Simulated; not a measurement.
A structure of fcc Ag (0 0 1) on tetragonal BaTiO3 (0 0 1) (film strained to the substrate, started from cuts of the bulks and a machine-learned relaxation; slabs Ba4Ti4O12 and Ag12, which can lie off the formulas) off equilibrium:

```
CELL_PARAMETERS angstrom
      3.98572     0.00000     0.02916
      0.00000     3.98572     0.00498
     -0.11071    -1.62444    31.76946
ATOMIC_POSITIONS crystal
  Ba 0.04218 0.05989 0.11630
  Ti 0.53974 0.52978 0.05488
  O  0.55236 0.56621 0.11249
  O  0.57290 0.06289 0.04856
  O  0.07569 0.56052 0.04873
  Ba 0.03253 0.11119 0.24814
  Ti 0.52917 0.58016 0.18510
  O  0.53868 0.60816 0.24369
  O  0.54752 0.09079 0.17959
  O  0.05056 0.58824 0.17959
  Ba 0.03186 0.16998 0.37905
  Ti 0.52735 0.64923 0.31595
  O  0.53308 0.66081 0.37499
  O  0.53753 0.12693 0.31143
  O  0.03972 0.62909 0.31142
  Ba 0.03482 0.23108 0.51086
  Ti 0.53627 0.70663 0.44670
  O  0.53030 0.71548 0.50491
  O  0.53069 0.18458 0.44323
  O  0.02991 0.68625 0.44334
  Ag 0.71656 0.02389 0.68781
  Ag 0.21651 0.52387 0.68782
  Ag 0.21822 0.99415 0.61930
  Ag 0.71755 0.49485 0.61926
  Ag 0.70576 0.07801 0.82660
  Ag 0.20571 0.57796 0.82660
  Ag 0.21330 0.05260 0.75727
  Ag 0.71331 0.55259 0.75727
  Ag 0.67283 0.11080 0.96454
  Ag 0.17151 0.61197 0.96428
  Ag 0.19154 0.09790 0.89639
  Ag 0.69123 0.59792 0.89641
```

All values below come from PBE (plane waves to 420 eV, PAW). Spin–orbit coupling is left out; the runs are not spin-polarised. Its k-point mesh 8×8×1, Fermi–Dirac width 0.05 eV.

### Question
What forces act on the atoms (eV/Å, in the order given), and what is the pressure?

### Answer
| atom | Fx | Fy | Fz |
|---|---|---|---|
| Ba1 | 0.053 | 0.026 | -0.397 |
| Ti2 | 0.003 | 0.010 | 0.050 |
| O3 | 0.008 | 0.018 | 0.217 |
| O4 | 0.064 | 0.009 | -0.204 |
| O5 | 0.017 | 0.044 | -0.206 |
| Ba6 | 0.028 | -0.020 | -0.147 |
| Ti7 | -0.106 | -0.076 | -0.231 |
| O8 | 0.027 | 0.032 | -0.003 |
| O9 | 0.014 | 0.061 | 0.236 |
| O10 | 0.093 | 0.027 | 0.231 |
| Ba11 | 0.000 | -0.013 | 0.074 |
| Ti12 | -0.061 | 0.083 | 0.277 |
| O13 | 0.011 | 0.000 | -0.383 |
| O14 | 0.010 | -0.053 | -0.005 |
| O15 | 0.046 | 0.009 | -0.003 |
| Ba16 | -0.009 | -0.013 | -0.169 |
| Ti17 | 0.006 | 0.011 | 0.795 |
| O18 | -0.005 | -0.008 | -0.417 |
| O19 | -0.012 | 0.013 | -0.140 |
| O20 | -0.007 | -0.007 | -0.150 |
| Ag21 | -0.011 | -0.002 | 0.080 |
| Ag22 | -0.003 | -0.006 | 0.067 |
| Ag23 | -0.002 | 0.010 | 0.014 |
| Ag24 | 0.003 | -0.003 | -0.008 |
| Ag25 | -0.017 | -0.020 | 0.021 |
| Ag26 | -0.020 | -0.012 | 0.018 |
| Ag27 | -0.013 | -0.009 | -0.047 |
| Ag28 | -0.015 | -0.011 | -0.035 |
| Ag29 | -0.018 | -0.026 | 0.245 |
| Ag30 | -0.025 | -0.015 | 0.240 |
| Ag31 | -0.028 | -0.019 | -0.037 |
| Ag32 | -0.032 | -0.040 | 0.014 |

Pressure: 0.09 GPa.
